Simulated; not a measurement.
## BeCl₂ (Ibam, No. 72), formation enthalpy

Reference value: -1.696 eV/atom (measured, 298 K, copied from a table, unchecked, no zero-point or thermal correction, sources range from -1.714 to -1.694; as tabulated in NASA TM-4513).

```tsv
level (code)	value (eV/atom)
LDA	(withheld)
PBE	-1.476
PBEsol	-1.483
PBE-D3(BJ)	-1.492
PBE-D4	-1.564
```

Problem. Complete the blanks.

Solution. 
- LDA, value (eV/atom): -1.605

Differences against the reference: LDA +0.091 eV/atom, PBE +0.220 eV/atom, PBEsol +0.213 eV/atom, PBE-D3(BJ) +0.204 eV/atom, PBE-D4 +0.132 eV/atom.

The best agreement in this table is that of LDA (+0.091 eV/atom). Farthest off: PBE (+0.220 eV/atom), PBEsol (+0.213 eV/atom). Within 0.3 eV/atom: LDA, PBE, PBEsol, PBE-D3(BJ), PBE-D4. All 5 levels lie above the reference.

The measured value isn't corrected to a static lattice, so vibrations enter the comparison.  Each level is taken at its own relaxed cell. The program's density-functional and Hartree–Fock values are scalar-relativistic unless marked +SOC, with PAW data made under PBE.

Differences are worked out from the printed values.
